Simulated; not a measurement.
For HgBr (I4/mmm, No. 139), PBE-D4 (PAW) gives:

```
Property                          Result
------------------------------  --------
equilibrium lattice constant a   4.651 Å
c axis length                   11.282 Å
```

### Question
What does HSE06 (plane waves, PAW) give for the same quantities?

### Answer

- lattice constant a: 4.930 Å (grows by 6.0 %)
- lattice parameter c: 11.257 Å (drops by 0.2 %)

Changes are worked out from the printed values.

Unless a cell is named, each level is at its own relaxed cell (PBE-D4 30.50, HSE06 34.19 Å³/atom).

Levels without +SOC leave out spin–orbit coupling, which shifts energies and cells of such heavy elements.

The program's density-functional and Hartree–Fock values are scalar-relativistic unless marked +SOC, with PAW data made under PBE.
